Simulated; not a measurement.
## A computed series for Sn: response to strain

Start from Sn in the diamond structure (space group Fd-3m, No. 227; a = 6.474 Å; relaxed with 0.1 eV smearing). Axes: x, y, z lie along the cube axes.

Strains are applied to the cell and any free atomic positions relax.

The values are results of an electronic-structure code, LDA, PAW, cutoff 420 eV, without spin-orbit coupling, not measurements.

Candidates:
(a) uniaxial strain ε_zz = −1.00 %
(b) uniaxial strain ε_zz = −2.00 %
(c) uniaxial strain ε_zz = +3.00 %

Notes on the quantities. energy relative to the base: free energy F.

**Question.** Order them by energy relative to the base, lowest first.

**Answer.** (a) uniaxial strain ε_zz = −1.00 % (+0.7 meV/atom), (b) uniaxial strain ε_zz = −2.00 % (+2.8 meV/atom), (c) uniaxial strain ε_zz = +3.00 % (+6.2 meV/atom)

Stability against distortions was not tested.
